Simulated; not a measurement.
Base system: AlN in the wurtzite structure (space group P6_3mc, No. 186; a = 3.1136 Å, c = 4.9832 Å).

Now apply this change: Cl takes the place of N on all its sites; the structure is relaxed again.

Levels (PAW, earlier PAW set): PBEsol (420 eV, spin-orbit coupling left out); PBEsol+SOC (420 eV, noncollinear with spin-orbit coupling).

The geometry is relaxed with PBEsol.

| Property | Result |
|---|---|
| PBEsol lowest conduction level above the VBM at special points | L 1.69 eV; H 1.70 eV; M 2.10 eV; Γ 2.55 eV |
| PBEsol smallest direct gap | 1.70 eV |

Task: Predict the hole mass, lowest conduction level above the VBM at special points and smallest direct gap from PBEsol+SOC.

Result: The hole mass comes out as 0.27 mₑ along c, 0.82 mₑ across (at H); the lowest conduction level above the VBM at special points changes from L 1.69 eV; H 1.70 eV; M 2.10 eV; Γ 2.55 eV to L 1.68 eV; H 1.68 eV; M 2.09 eV; Γ 2.54 eV; the smallest direct gap decreases by 0.02 eV to 1.68 eV.

Single points use the geometry relaxed with PBEsol. Differences between runs with and without spin-orbit coupling are approximate. Effective masses come from finite differences of ±0.01 Å⁻¹. No phonon test of stability was made. As relaxed here, AlCl is a hypothetical phase, not in the database extracts checked. AlCl changed shape or symmetry markedly on relaxing and may have left the parent's structure type.
